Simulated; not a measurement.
A bare Ti wire along [11-20], 7 atoms a period, relaxed period 2.791 Å, atoms relaxed at each strain.

```
strain  energy (meV a period)  axial force (nN)
------  ---------------------  ----------------
-0.015                  +12.3             -0.94
+0.015                  +11.6             +0.87
```

The numbers are results of PBE (plane waves to 420 eV, PAW), not measurements. Mesh 1×1×22. No spin polarisation, so a magnetic state wasn't tested. Isolated but for its images some 11 Å away. An idealised model, cut from the bulk lattice. It keeps the symmetry and period of its start, so it need not be a minimum against all distortions. Buckling under compression is shut out by symmetry and the short period. Energies are free energies at a Fermi–Dirac width of 0.05 eV, from the unstrained cell.

Largest distance between nuclei across the axis 5.1 Å.

Q: Work out the axial stiffness dF/dε in two ways, and what it means for a modulus.

A: From the forces: (+0.87 − (-0.94))/0.030 = 60.3 nN. From the energies: (E₊ + E₋)/(ε² c) = 0.0239 eV/(0.015² × 2.791 Å) = 38.06 eV/Å = 61.0 nN. The two agree to within 2 %. A modulus needs an area, which is a convention at this size: a disc as wide as the nuclei (5.1 Å) gives 295 GPa, one 2.5 Å wider 133 GPa.
